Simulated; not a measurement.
Here is the system:

```
CELL_PARAMETERS angstrom
      0.00000     2.40990     2.48220
      2.40990     0.00000     2.48220
      2.40990     2.40990     0.00000
ATOMIC_POSITIONS crystal
  Y  0.00000 0.00000 0.00000
  N  0.50000 0.50000 0.50000
```

No spin polarisation.

Computed with Kohn–Sham DFT with the LDA functional, run with PAW and 420 eV plane waves, no spin-orbit coupling. Γ-centred 12×12×12 mesh, Fermi–Dirac width 0.05 eV.

Problem. Predict the band gap, pressure and space group.

Solution. The band gap comes out as zero and the pressure (mean of the normal stresses, compression positive) comes out as -4.8 GPa. The space group is I4/mmm (No. 139).

The cells carry an imposed strain or load. Whether these cells are dynamically stable was not tested. The final runs are not spin-polarised. The cell was made from YN in the rock salt structure (space group Fm-3m, No. 225) by this change: uniaxial strain ε_zz = +3.00 %. Gaps under 0.05 eV, about the width of the smearing, are given as zero. The zero or small gap of YN can change with the level of theory.
